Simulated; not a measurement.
K3Sb, response to strain

Base system: K3Sb (space group P6_3/mmc, No. 194).

```
K3Sb
1.0
    6.01479     0.00000     0.00000
   -3.00740     5.20897     0.00000
    0.00000     0.00000    10.67683
Sb K
2 6
Direct
  0.33333   0.66667   0.25000
  0.66667   0.33333   0.75000
  0.00000   0.00000   0.25000
  0.00000   0.00000   0.75000
  0.33333   0.66667   0.58169
  0.66667   0.33333   0.08169
  0.33333   0.66667   0.91831
  0.66667   0.33333   0.41831
```

Cartesian axes are those of the cell as printed.

Strains are applied to the cell and any free atomic positions relax; under biaxial strain the out-of-plane vector relaxes too.

All numbers come from PBEsol, spin-orbit coupling left out.

Notes on the quantities. pressure: mean of the normal stresses, compression positive.

```csv
change,shortest interatomic distance,gap character,out-of-plane strain,pressure
base,3.473 Å,"indirect, M → Γ",–,0.00 GPa
"biaxial strain +0.75 %, plane normal [001], relaxed out of plane",3.499 Å,"indirect, H → Γ",-0.19 %,-0.17 GPa
"biaxial strain +1.50 %, plane normal [001], relaxed out of plane",3.522 Å,"indirect, H → Γ",-0.36 %,-0.32 GPa
"biaxial strain +2.25 %, plane normal [001], relaxed out of plane",3.512 Å,direct at Γ,-0.53 %,-0.46 GPa
"biaxial strain +3.00 %, plane normal [001], relaxed out of plane",3.503 Å,direct at Γ,-0.69 %,-0.59 GPa
```

Spin-orbit coupling, missing from the scalar runs, can matter with Sb. No phonon test of stability was made.
